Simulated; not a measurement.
The reference is SiC (space group P6_3mc, No. 186; a = 3.0781 Å, c = 10.0762 Å).

Computed with an electronic-structure code, PBEsol, PAW, cutoff 420 eV, no spin-orbit coupling, earlier PAW set.

For the base:

```
Property                           Result
-----------------------------  ----------
Width of the top valence band     2.47 eV
Density                        3.22 g/cm³
```

One thing is altered: cell and atoms relaxed at a pressure of 4.2 GPa.

**Question.** What happens to the width of the top valence band, mean gap deformation potential ΔEg/Δln V and density?

**Answer.** The width of the top valence band goes up by 0.03 eV, from 2.47 eV to 2.50 eV; the mean gap deformation potential ΔEg/Δln V is -0.2 eV; the density rises by 0.06 g/cm³ to 3.28 g/cm³.

Load acts through the strain it causes; cell and atoms are relaxed under it. Whether these cells are dynamically stable was not tested.
